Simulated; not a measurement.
Point defects in BaF2

The reference is an 18-atom supercell of BaF2 in the fluorite structure (space group Fm-3m, No. 225; a = 6.246 Å) at its relaxed geometry.

One neutral defect a cell, atoms relaxed at fixed cell.

Level of theory: plane-wave PAW DFT at the PBE level (unnamed code 420 eV), no spin-orbit coupling.

```csv
case,gap of the supercell,pressure,total moment of the cell,largest displacement of a host atom from its site in the perfect cell
perfect supercell,6.73 eV,0.0 GPa,–,–
Be on a Ba site,?,?,?,?
"Eu on a Ba site, symmetric start (arrangement A)",0.29 eV,-1.5 GPa,7.0 μB,0.08 Å
Eu on a Ba site (arrangement B),0.26 eV,-1.5 GPa,7.0 μB,0.09 Å
```

Problem. Complete the table.

Solution. 
- Be on a Ba site, gap of the supercell: 6.15 eV
- Be on a Ba site, pressure: 0.3 GPa
- Be on a Ba site, total moment of the cell: 0.0 μB
- Be on a Ba site, largest displacement of a host atom from its site in the perfect cell: 1.18 Å

The small gaps with Eu lie between its filled 4f levels and the empty states; plain PBE, without a Hubbard U, puts these 4f levels too high. The state of the 4f shell was not checked for lower solutions. The cell is small, so the values are those of an ordered compound at a high defect concentration; dilute-limit values will differ. Arrangements A and B of Eu are the same defect, relaxed from a symmetric and a slightly shaken start; they end at the same energy, and their small differences are scatter of the relaxation. Be also started slightly shaken, and it relaxed to a place more than 1 Å off the centre of the Ba site, so its values belong to this off-centre arrangement; other local minima were not searched. As Be2+ has a closed shell, its cell has no moment.
